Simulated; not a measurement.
## A computed series for Cs2AgBiBr6: response to strain

Consider Cs2AgBiBr6 (space group Fm-3m, No. 225).

```
CELL_PARAMETERS angstrom
      0.00000     5.59369     5.59369
      5.59369     0.00000     5.59369
      5.59369     5.59369     0.00000
ATOMIC_POSITIONS crystal
  Bi 0.00000 0.00000 0.00000
  Ag 0.50000 0.50000 0.50000
  Cs 0.25000 0.25000 0.25000
  Cs 0.75000 0.75000 0.75000
  Br 0.25391 0.74609 0.25391
  Br 0.25391 0.74609 0.74609
  Br 0.74609 0.25391 0.74609
  Br 0.74609 0.25391 0.25391
  Br 0.25391 0.25391 0.74609
  Br 0.74609 0.74609 0.25391
```

Cartesian axes are those of the cell as printed.

Strains are applied to the cell and any free atomic positions relax.

Level of theory: Kohn–Sham DFT with the PBEsol functional, run with PAW and 420 eV plane waves, scalar-relativistic without spin-orbit coupling.

Notes on the quantities. energy relative to the base: free energy F.

| uniaxial strain ε_zz (%) | energy relative to the base (meV/atom) |
|---|---|
| -3 | 5.2 |
| -2.25 | ? |
| -1.5 | 1.2 |
| -0.75 | 0.3 |
| 0 | 0.0 |

Question: Fit ΔE = Aε² + Bε³ (ε in %) to the rows shown and predict the withheld row.

Answer: Least squares on the printed values gives A = 0.493 and B = -0.028 meV/atom (largest residual 0.0 meV/atom); this predicts 2.8 meV/atom, and the run gives 2.8 meV/atom, in agreement.

No phonon test of stability was made.
